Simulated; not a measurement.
Subject: the energy of one form of C over another. The value is E(A) − E(B), in meV per atom.

A: C (C2/c), 8 atoms in the cell; this is a structure built by hand that this text hasn't matched to a measured one, k-point mesh 12×12×12 on the run's own vectors.
```xyz
8
Lattice="2.7066 0.0000 -3.5724 4.6050 0.0000 -0.5089 2.3025 -4.4493 -0.2544" Properties=species:S:1:pos:R:3 pbc="T T T"
C      4.8130    -0.4949    -1.9989
C      4.8011    -3.9545    -2.3369
C      1.1453    -0.4949    -0.2962
C      8.4688    -3.9545    -4.0395
C      5.2921    -0.7469    -3.4569
C      4.3220    -3.7024    -0.8788
C      3.3728    -0.7469    -2.4105
C      6.2413    -3.7024    -1.9252
```

B: C (graphite, P6₃/mmc), 4 atoms in the cell, k-point mesh 18×18×6 on the run's own vectors.
```xyz
4
Lattice="2.4650 0.0000 0.0000 -1.2325 2.1348 0.0000 0.0000 0.0000 6.7411" Properties=species:S:1:pos:R:3 pbc="T T T"
C      0.0000     0.0000     1.6853
C      0.0000     0.0000     5.0558
C      0.0000     1.4232     1.6853
C      1.2325     0.7116     5.0558
```

Plane-wave PAW calculations with the program, its PAW set soft_1, cutoff 420 eV, 500 eV for r2SCAN. The structures are at rest with PBE+D3(BJ); other levels are single points on them. Neutral cells; Fermi-Dirac smearing of at most 0.05 eV in the solids, energies taken to zero width. The lattices are those relaxed with PBE+D3(BJ), so at other levels the solids can be strained, which adds to the spread. A dispersion term (D3(BJ), or D4 for r2SCAN) was computed beside these levels and is taken off wherever the name lacks it. Space groups of crystals are read within 0.01 Å. No zero-point or thermal terms. The structures are the rest points that the relaxations reached, not proven lowest. No phonons were computed, so the higher form may be unstable once its symmetry is let go.

Predict the value from r2SCAN.

1687 meV/atom for A less B, so C (graphite, P6₃/mmc) (B) lies lower.

List the value at the remaining levels and say how far they part.


```json
[
 {"Method": "PBE", "value (meV/atom)": "1618", "less r2SCAN": "-69"},
 {"Method": "r2SCAN+D4", "value (meV/atom)": "1701", "less r2SCAN": "14"}
]
```

The levels shown span 83 meV/atom, from PBE (1618) to r2SCAN+D4 (1701).
